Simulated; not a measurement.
Start from CdO in the rock salt structure (space group Fm-3m, No. 225; a = 4.7082 Å).

The other end (x = 1) is CdSe in the rock salt structure (space group Fm-3m, No. 225; a model cell, its experimental status unchecked): 22.98 Å³/atom, gap zero; this end may not be an ambient phase.

Method: r2SCAN, PAW, 500 eV (spin-orbit coupling left out), earlier PAW set.

Base values:

The volume per atom is 13.05 Å³.

The change: a fraction x = 0.333 of the O sites is given to Se, ordered in a cell of 6 atoms (starting symmetry P-3m1) and fully relaxed.

Tabulated Pauling electronegativity and covalent radius: O 3.44, 0.66 Å; Se 2.55, 1.20 Å.

Starting cell:

```yaml
crystal:
  lattice:
    - [-2.53849, 0.00000, -2.53849]
    - [2.53849, -2.53849, 0.00000]
    - [-5.07698, -5.07698, 5.07698]
  atoms:
    - { symbol: Se, position: [0.00000, 0.00000, 0.00000] }
    - { symbol: O, position: [0.33333, 0.66667, 0.66667] }
    - { symbol: O, position: [0.66667, 0.33333, 0.33333] }
    - { symbol: Cd, position: [0.66667, 0.33333, 0.83333] }
    - { symbol: Cd, position: [0.00000, 0.00000, 0.50000] }
    - { symbol: Cd, position: [0.33333, 0.66667, 0.16667] }
```

What does the calculation give for the mean first-shell distances after the change?

The mean first-shell distances comes out as O–Cd 2.416 Å (end compound 2.354 Å), Se–Cd 2.758 Å (end compound 2.843 Å).

How does this affect the mixing energy?

The mixing energy comes out as +0.15 eV/atom (to 0.01 eV only: unlike meshes or grids) (against an end that may be hypothetical).

What happens to the volume per atom?

The volume per atom grows by 2.976 Å³ (13.05 Å³ → 16.02 Å³).

These are small ordered cells, not random alloys; other orderings at the same x differ. Whether these cells are dynamically stable was not tested. All final runs are without spin polarisation. Gaps under 0.05 eV, about the width of the smearing, are given as zero. This is not the structure that CdSe has at room temperature and ambient pressure. A zero or small gap of Cd3SeO2, CdO and CdSe can be the functional's error rather than a property of the material.
